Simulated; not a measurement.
Li2S: energy against strain

Li2S (antifluorite, Fm-3m, 15.479 Å³/atom at rest) under an equal strain ε in the (111) plane with the normal axis free, as in a coherent film. PBE in a plane-wave DFT program (PAW, default set), 420 eV, 10×10×10 Γ-centred mesh, Fermi-Dirac smearing 0.05 eV; ions are relaxed within the symmetry of each cell.

Here s stands for strain and y for E less E0.

| strain (%) | E less E0 (meV/atom) |
|---|---|
| -2.50 | ? |
| -1.25 | 1.49 |
| -0.83 | 0.65 |
| -0.42 | 0.17 |
| 0.00 | 0.00 |
| 0.42 | 0.16 |
| 0.83 | 0.62 |
| 1.25 | 1.40 |

Task: Fit y against s with a parabola, and predict the withheld value at s = -2.50.

Result: Least squares gives y = 0.000 - 0.0292·s + 0.9240·s². Residuals (row less fit): 0.010, -0.011, -0.005, 0.000, 0.009, 0.008, -0.007; standard error 0.010 (degrees of freedom: 4). Twice the quadratic coefficient over the volume, 2 × 0.9240 meV × 10⁴ × 0.1602 / 15.479 Å³, is twice the biaxial elastic modulus of this plane = 191 ± 1.4 GPa. At the withheld row, y = 0.000 - 0.0292 × (-2.50) + 0.9240 × (-2.50)² = 5.848 meV/atom. The calculation gives 6.16 meV/atom, 0.312 meV/atom above the prediction (5.1 % of the range of y in the table). The row lies outside the fitted rows, so this is an extrapolation. From the scatter of the fitted rows alone, a prediction at this place has a standard error of 0.040 meV/atom, so the miss is 7.8 times that.

One order more, fitted to all 13 runs of the series, follows each within 0.01, so the miss is the next term of a smooth law. Rows are the converged runs of the series near zero and its far end; series whose fitted rows scatter by over a few per cent of the range, as at a crossing or softening among them, aren't shown in this form. Most that stay on the fit to the last digits aren't either.
